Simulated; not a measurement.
NH2 on the 1x1 (100) surface of rock-salt MgO (cut with top plane Mg + O), one in a 2x2 cell, energies for each (36.2 Å²). Energies are against NH3(g) − ½ H2(g), without zero-point or thermal terms; each row is named by its start.

Host crystal: rock-salt MgO, with a band gap (PBE, scalar-relativistic without spin-orbit coupling).

Computed with PBE (plane waves to 420 eV, PAW).

Slab: 35 atoms, 6.4 Å thick at the start under the adsorbate (thin: gaps and levels are the slab's own); k 3x3x1, smearing 0.01 eV, dipole-corrected; 16 atoms held, the rest relaxed; each run with such symmetry as its start has, which holds NH2 upright over its site in all rows but the bridge one, so that these needn't be minima; spin-polarised, no spin-orbit, no U, no dispersion correction.

A negative adsorption energy means that the adsorbate is more stable on the surface than in its reference. Heights count from the host atoms within 0.3 Å of the top one. Moments of ungapped slabs depend on the mesh.

| starting site | E_ads (eV) | height (Å) | nearest host atom (Å) | bonded to | change of the vacuum step (eV) | lateral drift (Å) | moment (μB) |
|---|---|---|---|---|---|---|---|
| top O | (withheld) | (withheld) | O 1.47 | O | 0.47 | 0.0 | 0.3 |
| top Mg | 2.13 | 2.26 | Mg 2.15 | Mg | -0.90 | 0.0 | 1.0 |
| hollow Mg-Mg-O-O | 2.80 | 1.82 | Mg 2.26 | 2 Mg | 0.15 | 0.0 | 1.0 |
| bridge Mg-O (span 2.1 Å) | 2.04 | 2.16 | Mg 2.16 | Mg | -0.42 | 0.4 | 1.0 |

Problem. What belongs in the gaps?

Solution. 
- top O, E_ads (eV): 5.26
- top O, height (Å): 1.69

This is a state held by symmetry, far above the one from the bridge start, and not a stable adsorption site. Its fractional moment shows partly filled levels, so its energy also depends on the k-mesh.
